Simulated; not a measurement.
DFT, PBEsol, plane waves, the program's default PAW files: In2Se3 (from the phase in space group 2, mp-1017565) (Se3In2), 5 atoms. Basis and mesh were picked for this test and aren't claimed converged.

```json
{
  "cell": "3.98, 3.98, 9.86 Å; 89.8, 89.9, 60°",
  "task": "single point",
  "k mesh": "6×6×2",
  "hamiltonian.xc": "pbesol",
  "kind_of_files": "paw",
  "scf.occupations.method": "fermi_dirac",
  "scf.occupations.width": "0.05 eV",
  "output.forces": "true",
  "binding of workers (--pin)": "off",
  "k-point pools (--kpoint-pools)": "1",
  "memory maximum (--max-ram)": "8GiB",
  "accuracy": "medium (default)",
  "basis.precision": "auto (default)",
  "basis.xc_grid": "2 (default)",
  "scf.eigensolver.kind": "auto (default)",
  "scf.convergence.dr2_threshold": "1.35053e-07 (default)",
  "scf.lower_state_search": "light (default)",
  "k-points after symmetry": "40",
  "bands_at_the_start": "42",
  "electrons": "74",
  "plane waves at Γ": "2667",
  "cutoff (eV)": "420",
  "FFT grid": "27×27×72",
  "symmetry_operations": "2"
}
```

Settings of this run: scf.mixing.algorithm = anderson, scf.mixing.preconditioner = auto, scf.mixing.ndim = 1, scf.algorithm = auto; 4 threads.

| iteration | dr2 (eV) | Hψ |
|---|---|---|
| 1 | 2.22e-2 | 6550 |
| 2 | 1.33e-2 | 3605 |
| 3 | 1.88e-2 | 3330 |
| 4 | 2.79e-2 | 3336 |
| 5 | 5.55e-2 | 3547 |
| 6 | 8.62e-2 | 3776 |
| 7 | 1.97e-1 | 4020 |
| 8 | 2.68e-1 | 4311 |
| 9 | 7.22e-1 | 4213 |
| 10 | 7.66e-1 | 5336 |
| 11 | 1.90e0 | 5756 |
| 12 | 1.81e0 | 6224 |
| 13 | 3.89e0 | 6685 |
| 14 | 4.06e0 | 6282 |
| … | … | … |
| 25 | 1.93e1 | 7847 |
| 26 | 4.46e0 | 6951 |
| 27 | 7.99e0 | 7105 |
| 28 | 7.69e0 | 7850 |
| 29 | 3.10e1 | 8416 |
| 30 | 6.67e0 | 7216 |
| 31 | 9.00e0 | 6825 |
| 32 | 1.08e1 | 7445 |
| … | … | … |
| 41 | 1.03e2 | 20017 |
| 42 | 1.91e0 | 17436 |
| 43 | 2.43e-2 | 12345 |
| 44 | 1.16e-4 | 9588 |
| 45 | 4.53e-6 | 7320 |
| 46 | 1.40e-7 | 4681 |
| 47 | 1.04e-9 | 6072 |
| 48 | 1.04e-9 | 5930 |

It converged after 48 SCF iterations (all cycles of the run, searches included).

Problem. The cycle is slow. Which setting should be changed?

Solution. This is not unique; one that fits is scf.mixing.ndim = not set (6 SCF iterations (all cycles of the run, searches included)) or scf.mixing.ndim = 4 (6 SCF iterations (all cycles of the run, searches included)) or scf.mixing.ndim = 16 (6 SCF iterations (all cycles of the run, searches included)), all else kept. The first change moves the result by: energy under 0.001 meV/atom, forces (largest component) 0.064 meV/Å. Counts are of single runs.

Keys are those of the program.
